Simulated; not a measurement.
The reference is Ru in the hcp (Mg type) structure (space group P6_3/mmc, No. 194; relaxed with 0.1 eV smearing).

```xyz
2
Lattice="2.7219 0.0000 0.0000 -1.3610 2.3572 0.0000 0.0000 0.0000 4.2940" Properties=species:S:1:pos:R:3 pbc="T T T"
Ru     1.3610     0.7857     3.2205
Ru     0.0000     1.5715     1.0735
```

Cartesian axes are those of the cell as printed.

The values are results of PBE (plane waves to 420 eV, PAW, no spin-orbit coupling), not measurements.

One thing is altered: tensor shear ε_xz = +1.43 % (engineering shear γ = 0.0286); the atoms relax in the strained cell.

Predict the stress tensor and what it implies for the stiffness.

Stress of the strained cell less that of the base (GPa, compression positive):
```
    0.2     0.0    -5.2
    0.0     0.1     0.0
   -5.2     0.0     0.4
```

Then −Δσ/γ with γ = 2ε = 0.0286 gives secant stiffness values (nonlinear terms included at this strain): C55 ≈ 183 GPa.

As a check, the harmonic strain energy −½ V₀ Δσ:ε is 6.4 meV/atom; the computed energy rise is 6.5 meV/atom.

Stability against distortions was not tested. All final runs are without spin polarisation.

The program is a quantum-chemistry and plane-wave code.
